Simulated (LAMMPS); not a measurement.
MD of Cu (fcc) at zero pressure, 864 atoms, as a liquid; each row is its own run.

All values are model results, not measurements: classical MD, pair style meam, file AlSiMgCuFe.meam (LAMMPS).

| T (K) | viscosity (mPa s) |
|---|---|
| 1090 | 3.08 ± 0.43 |
| 1360 | 2.69 ± 0.11 |
| 2170 | 1.14 ± 0.06 |

Task: Fit an Arrhenius law, ln y = a + b / x, to these rows (x is the first column, y the second) and predict the run at x = 1490.

Result: Least squares gives a = -0.83862 and b = 2253. The slope times kB gives an activation energy of 0.19 eV. At x = 1490 the fit predicts 1.96 mPa s. The run itself gave 2.09 ± 0.10 mPa s, so the fit is 6.2 % low, which is within the statistical noise of the runs.

Caution (row 1090): this liquid lies under the melting point of about 1190 K that MEAM AlSiMgCuFe.meam gives, so it is undercooled.
